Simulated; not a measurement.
Step 1 of the relaxation of Al on the Ga site in crystalline InGaZnO4 (ordered Ga and Zn layers), charge 0: positions (Å) and forces (eV/Å). All values below come from PBE, PAW (plane waves to 420 eV). Γ-point k-points, no spin polarisation. The relaxation began from host sites, with small random moves.

```
189
Lattice="-5.0340 8.7191 0.0000 10.0680 0.0000 0.0000 0.0000 0.0000 -26.1112" Properties=species:S:1:pos:R:3:forces:R:3 pbc="T T T"
In     0.0051    -0.0013    -0.0744    0.0365    0.0450   -0.0957
In     1.6897     0.9151   -17.5133   -0.1803    1.1314   -0.2156
In    -0.0035     1.9358    -8.7773    0.0752   -0.0382   -0.0112
Al     0.0370     0.0472   -20.5529   -0.4351   -0.4283   -0.0266
Ga     1.6781     0.9738   -11.8550    0.0575   -0.0790    0.1391
Ga    -0.0086     1.9384    -3.1413    0.1530    0.0246   -0.0576
Zn     0.0014     0.0036    -5.7046    0.0012   -0.0307   -0.0610
Zn     1.7219     0.9285   -23.1134   -0.5485    0.0207   -0.1575
Zn     0.0075     1.9390   -14.4117   -0.0841   -0.0184    0.0504
O     -0.0011    -0.0080    -3.1577   -0.0370    0.1273   -0.0371
O      0.0021     0.0006    -7.7005   -0.0088   -0.0440   -0.0742
O     -0.0433     0.0336   -18.5969    0.6636   -0.2667   -0.5971
O     -0.0411    -0.0378   -22.5228    0.6001    0.3524    0.7535
O      1.6793     0.9775    -9.8670   -0.0106   -0.1069    0.0234
O      1.6783     0.9604   -13.8444   -0.0025    0.0131   -0.0742
O      1.7117     1.0018   -20.5321   -0.7538   -1.1489   -0.2809
O      1.6848     0.9740   -25.1194   -0.0915   -0.0483    0.0188
O     -0.0021     1.9410    -1.1730    0.0270   -0.0888    0.1773
O      0.0057     1.9362    -5.1441   -0.1572    0.0256    0.1184
O      0.0057     1.9366   -11.8723   -0.1052   -0.0424    0.0065
O     -0.0014     1.9437   -16.4065    0.2796   -0.0086   -0.0838
In     3.3521    -0.0048    -0.0751    0.1013    0.0807    0.0167
In     5.0284     0.9741   -17.4845    0.2262   -0.2622    0.0366
In     3.3641     1.9415    -8.7851   -0.1869   -0.0236   -0.0305
Ga     3.4103    -0.0146   -20.5721   -0.7542   -0.1938   -0.0434
Ga     5.0368     0.9604   -11.8459   -0.1064    0.1917   -0.0834
Ga     3.3624     1.9360    -3.1376   -0.2007    0.0118   -0.0553
Zn     3.3487    -0.0052    -5.7119    0.0759    0.0969    0.0468
Zn     5.0266     0.9739   -23.1199    0.0763    0.0424   -0.1717
Zn     3.3494     1.9382   -14.4225    0.0617    0.0067    0.1094
O      3.3482    -0.0002    -3.1661    0.1863    0.0342    0.0514
O      3.3515    -0.0054    -7.7036    0.0411    0.0332   -0.0613
O      3.3358    -0.0559   -18.5807    0.2470    0.3321   -0.0620
O      3.3686    -0.0125   -22.6021   -0.0089   -0.0179    0.5627
O      5.0277     0.9656    -9.8743    0.0390    0.0073    0.1310
O      5.0286     0.9674   -13.8340    0.0227    0.0176   -0.0872
O      5.0309     0.9645   -20.5764    0.1434    0.2915    0.0910
O      5.0345     0.9725   -25.1085    0.0009   -0.0079   -0.2419
O      3.3632     1.9419    -1.1616   -0.0528   -0.0365    0.0186
O      3.3552     1.9382    -5.1283    0.0286   -0.0041   -0.1147
O      3.3501     1.9308   -11.8663    0.1022    0.1704   -0.0135
O      3.3633     1.9421   -16.4102   -0.1382   -0.1604   -0.2305
In     6.7203    -0.0033    -0.0827   -0.2279    0.0992    0.0224
In     8.4366     0.9724   -17.4515   -0.7688   -0.1886   -0.1932
In     6.7063     1.9426    -8.7806    0.0476   -0.0652   -0.0519
Ga     6.7241     0.0342   -20.5035    0.4792   -0.6972   -0.6603
Ga     8.3885     0.9657   -11.8392    0.0346    0.0978   -0.1556
Ga     6.7080     1.9299    -3.1463    0.0605    0.0931    0.0668
Zn     6.7108    -0.0018    -5.7040   -0.0596   -0.0490   -0.1218
Zn     8.3676     0.9506   -23.1728    0.0354    0.0109    0.6710
Zn     6.7070     1.9438   -14.4205    0.0092   -0.1145    0.0851
O      6.7074    -0.0066    -3.1575    0.0926    0.0487   -0.0275
O      6.7162     0.0072    -7.7125   -0.0692   -0.0632    0.0178
O      6.6938    -0.0565   -18.5813   -0.0174    0.7747    0.3666
O      6.6693     0.0267   -22.5773    0.3553   -0.2468    0.4279
O      8.3932     0.9768    -9.8713   -0.0172   -0.0210    0.0965
O      8.3869     0.9612   -13.8447    0.0450    0.1454    0.0803
O      8.4390     0.9369   -20.5825    0.2559    0.0999    0.1283
O      8.3897     0.9625   -25.1103    0.0739    0.0377   -0.3882
O      6.7202     1.9413    -1.1648   -0.0450   -0.0783   -0.0004
O      6.7090     1.9314    -5.1431    0.0651    0.0354    0.0882
O      6.7126     1.9291   -11.8625    0.0009    0.1004   -0.0045
O      6.7157     1.9335   -16.4059    0.0021   -0.0125   -0.1552
In    -1.6693     2.9072    -0.0795   -0.1260   -0.0023   -0.0875
In     0.0075     3.8712   -17.4922    0.1176    0.0241   -0.2286
In    -1.6855     4.8439    -8.7904    0.0521   -0.1085    0.0257
Ga    -1.7256     2.9419   -20.5427    1.2354   -0.7358   -0.1545
Ga     0.0008     3.8677   -11.8426   -0.0200    0.1067   -0.0181
Ga    -1.6841     4.8495    -3.1475    0.0968   -0.0516    0.0495
Zn    -1.6852     2.9111    -5.7153    0.0599   -0.0172    0.0538
Zn     0.0019     3.8840   -23.1201    0.0069   -0.1843    0.0541
Zn    -1.6765     4.8379   -14.4229    0.0272    0.0265    0.0920
O     -1.6795     2.9076    -3.1529   -0.0874   -0.0190   -0.1384
O     -1.6837     2.9052    -7.7023    0.0029    0.0379   -0.0695
O     -1.7333     2.8937   -18.5919    0.2964    0.0656    0.2106
O     -1.6454     2.8701   -22.5098   -0.2763    0.3135   -0.2258
O      0.0027     3.8690    -9.8628   -0.0946    0.0612   -0.0897
O      0.0014     3.8729   -13.8324   -0.0579   -0.0140   -0.0618
O      0.0434     3.8999   -20.5359   -0.5760   -0.3482   -0.2805
O     -0.0026     3.8692   -25.1230    0.0409    0.0674    0.0785
O     -1.6767     4.8391    -1.1724    0.0290    0.0690    0.0744
O     -1.6773     4.8529    -5.1363   -0.0852   -0.1066   -0.0052
O     -1.6800     4.8498   -11.8720    0.0757   -0.0948    0.0978
O     -1.6795     4.8351   -16.4123   -0.1021    0.0906   -0.1818
In     1.6804     2.9135    -0.0767   -0.0109   -0.0801   -0.0879
In     3.3600     3.8832   -17.4897   -0.3147    0.1353   -0.1417
In     1.6690     4.8447    -8.7860    0.1442    0.0020    0.0249
Ga     1.7178     2.9216   -20.5934   -0.6952   -0.0443    0.3062
Ga     3.3602     3.8810   -11.8421   -0.0454   -0.1152   -0.1135
Ga     1.6828     4.8493    -3.1492   -0.1089   -0.1404    0.0569
Zn     1.6720     2.9002    -5.7099    0.1073    0.0223   -0.0386
Zn     3.3615     3.8738   -23.1272   -0.1114   -0.0399   -0.0393
Zn     1.6694     4.8446   -14.4192    0.0358    0.0213   -0.0490
O      1.6775     2.9038    -3.1531   -0.0168    0.0280   -0.0217
O      1.6725     2.9087    -7.7160    0.0773    0.0042    0.1048
O      1.6718     2.9485   -18.6147    0.1597   -0.4829    0.6453
O      1.6826     2.8542   -22.5741    0.0429    0.3765    0.0306
O      3.3579     3.8826    -9.8735   -0.0179   -0.0065    0.0771
O      3.3529     3.8814   -13.8468    0.0414   -0.0701    0.0998
O      3.3480     3.8714   -20.5708    0.6680    0.1518   -0.0890
O      3.3541     3.8836   -25.1143    0.0281    0.0373   -0.0096
O      1.6839     4.8496    -1.1688   -0.0188   -0.0132    0.0187
O      1.6745     4.8380    -5.1315   -0.0147    0.0507   -0.0900
O      1.6749     4.8425   -11.8737    0.0217    0.0753    0.0682
O      1.6835     4.8369   -16.4121   -0.1419   -0.0383    0.1636
In     5.0296     2.8990    -0.0791    0.1524    0.0615    0.0157
In     6.7143     3.8698   -17.4959   -0.0659    0.0089    0.1437
In     5.0308     4.8499    -8.7794   -0.0023   -0.0567   -0.0571
Ga     5.0356     2.9139   -20.5560   -0.1897   -0.1189    0.0013
Ga     6.7139     3.8776   -11.8560    0.0112   -0.1155    0.1096
Ga     5.0415     4.8390    -3.1428   -0.0768    0.0147   -0.0281
Zn     5.0424     2.9096    -5.7125   -0.1332   -0.0647    0.0148
Zn     6.7126     3.8666   -23.1175    0.1683   -0.0360   -0.0786
Zn     5.0264     4.8426   -14.4118    0.0517    0.0012   -0.0201
O      5.0305     2.8993    -3.1660    0.1486    0.0696    0.0255
O      5.0317     2.9149    -7.7076   -0.0069   -0.0591   -0.0121
O      5.0335     2.8975   -18.5712    0.0306    0.0267   -0.1619
O      5.0273     2.9068   -22.5507    0.0023    0.0427    0.1590
O      6.7057     3.8694    -9.8714    0.0381    0.0482    0.0085
O      6.7170     3.8713   -13.8346   -0.0688    0.0468   -0.0978
O      6.7080     3.8797   -20.5758   -0.4445   -0.1583    0.0616
O      6.7206     3.8730   -25.1183   -0.0268   -0.0476    0.0226
O      5.0428     4.8449    -1.1667   -0.0778   -0.0601    0.0174
O      5.0366     4.8370    -5.1424   -0.0029    0.0906    0.0708
O      5.0426     4.8463   -11.8640   -0.0904    0.0839   -0.0465
O      5.0411     4.8488   -16.4157    0.2332   -0.0452    0.0256
In    -3.3538     5.8106    -0.0901    0.0524   -0.0112    0.0769
In    -1.6836     6.7885   -17.4904    0.4492   -0.4805    0.0145
In    -3.3550     7.7438    -8.7793   -0.1018    0.1855   -0.0253
Ga    -3.3959     5.7929   -20.5111    0.6095    0.3554   -1.1098
Ga    -1.6783     6.7802   -11.8386   -0.0198    0.0140   -0.1693
Ga    -3.3516     7.7581    -3.1422   -0.0543   -0.1004    0.0173
Zn    -3.3596     5.8175    -5.7060   -0.0084   -0.0003   -0.0402
Zn    -1.6792     6.7727   -23.1211   -0.2248   -0.2901    0.1321
Zn    -3.3608     7.7454   -14.4223    0.1077   -0.0086    0.2183
O     -3.3568     5.8155    -3.1531   -0.0197    0.0165   -0.0691
O     -3.3561     5.8038    -7.7086    0.0033    0.0632    0.0420
O     -3.3667     5.8368   -18.6264    0.2995   -0.2446    1.1920
O     -3.3926     5.7671   -22.5316    0.0335    0.4047   -0.0842
O     -1.6866     6.7806    -9.8661    0.0648   -0.0174    0.0213
O     -1.6716     6.7754   -13.8423   -0.1153    0.0264   -0.0313
O     -1.6762     6.7661   -20.6271   -0.0346    0.1471    0.1121
O     -1.6813     6.7847   -25.1089    0.0017   -0.1020   -0.1458
O     -3.3497     7.7526    -1.1710   -0.0568   -0.0026    0.0977
O     -3.3530     7.7549    -5.1301   -0.0840   -0.0762   -0.0550
O     -3.3473     7.7515   -11.8672   -0.1218    0.0081    0.0229
O     -3.3615     7.7574   -16.4141    0.1466   -0.1156    0.0688
In     0.0030     5.8139    -0.0900   -0.0899   -0.0151    0.0488
In     1.6704     6.7842   -17.4932    0.1821   -0.2117    0.0540
In    -0.0087     7.7510    -8.7875    0.1245    0.0066    0.0780
Ga     0.0066     5.8070   -20.5535    0.4359    0.2300    0.0808
Ga     1.6726     6.7863   -11.8420    0.0555   -0.0832   -0.1638
Ga     0.0009     7.7497    -3.1348   -0.1491   -0.0144   -0.0817
Zn    -0.0088     5.8131    -5.7107    0.0890    0.0203    0.0062
Zn     1.6811     6.7749   -23.1150   -0.3045    0.3285    0.0164
Zn     0.0018     7.7432   -14.4113    0.0054    0.0620   -0.0448
O     -0.0041     5.8188    -3.1669    0.0640   -0.0802    0.0410
O     -0.0028     5.8043    -7.7079   -0.0131    0.0878   -0.0490
O      0.0010     5.8050   -18.5679   -0.2684    0.1425    0.0022
O     -0.0007     5.8057   -22.5503    0.1023    0.0081   -0.0601
O      1.6822     6.7885    -9.8725   -0.1005   -0.0507    0.0695
O      1.6836     6.7838   -13.8477   -0.0421   -0.0087    0.1745
O      1.7378     6.7816   -20.5644   -0.7483    0.1901   -0.1269
O      1.6720     6.7851   -25.1224    0.0728   -0.0599    0.0933
O     -0.0079     7.7469    -1.1624    0.0432    0.0631    0.0017
O     -0.0075     7.7475    -5.1332    0.0717    0.0451   -0.0266
O     -0.0072     7.7552   -11.8677    0.0734   -0.1750    0.0462
O     -0.0012     7.7418   -16.4103   -0.1303    0.1343    0.0249
In     3.3583     5.8195    -0.0871    0.0079   -0.0670   -0.0148
In     5.0922     6.7833   -17.4746   -1.3009   -0.0581   -0.3261
In     3.3574     7.7523    -8.7940   -0.0185    0.0578    0.1120
Ga     3.3875     5.8010   -20.6009   -0.3826    0.3211    1.2718
Ga     5.0364     6.7900   -11.8455    0.0400   -0.0724   -0.0524
Ga     3.3604     7.7541    -3.1507   -0.0585   -0.1490    0.0678
Zn     3.3470     5.8121    -5.7122    0.0483   -0.0447    0.0089
Zn     4.9774     6.7952   -23.1056    0.4220   -0.2554   -0.1303
Zn     3.3543     7.7563   -14.4099   -0.0098   -0.0346   -0.1874
O      3.3594     5.8074    -3.1680    0.0737    0.1329    0.0074
O      3.3640     5.8140    -7.7052   -0.1209    0.0108   -0.0546
O      3.3215     5.8326   -18.5275    0.6196   -0.2491   -0.4452
O      3.3097     5.8185   -22.5071    0.4383   -0.3042   -0.8621
O      5.0251     6.7817    -9.8674    0.1052    0.0291   -0.0130
O      5.0374     6.7861   -13.8480   -0.0159   -0.0459    0.0802
O      5.0493     6.7477   -20.5220   -0.3261    1.5589   -0.2038
O      5.0369     6.7820   -25.1252   -0.0674   -0.0090    0.1754
O      3.3483     7.7498    -1.1603    0.0980    0.0412   -0.1250
O      3.3551     7.7502    -5.1462   -0.0010    0.0055    0.1022
O      3.3575     7.7550   -11.8579   -0.0135   -0.0940   -0.0249
O      3.3532     7.7555   -16.4198    0.2307    0.0400    0.1831
```

The cell's energy here lies 0.96 eV above the relaxed end, reached after 6 steps.
